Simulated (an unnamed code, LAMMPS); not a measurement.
Σ33 (554) [1-10] symmetric tilt, annealed from start 2, in Al (fcc). Cell 23.22 × 17.15 × 26.03 Å, Al612, 612 atoms. Prepared with Mendelev's EAM (Al_mm.eam.fs) run with LAMMPS: 40 ps at 600 K, cooling over 40 ps and minimisation with the cell free along the normal, at the potential's lattice parameter; then scaled to the PBE one. 

Basis: localised support functions (accuracy medium) on a full density matrix. k-points: zone centre alone; occupations: Fermi-Dirac, 0.10 eV; spin polarisation not allowed. No spin-orbit coupling.

Q: Give the bonding at the level the unnamed code with PBE, support functions at accuracy medium on the grid of 420 eV.

A: 
- coordination (neighbours within 3.368 Å) = 1.0 % 10-fold, 22.5 % 11-fold, 73.5 % 12-fold, 2.9 % 13-fold
- Al-Al bonds, mean ± spread = 2.876 ± 0.074 Å
- pressure = -0.54 GPa
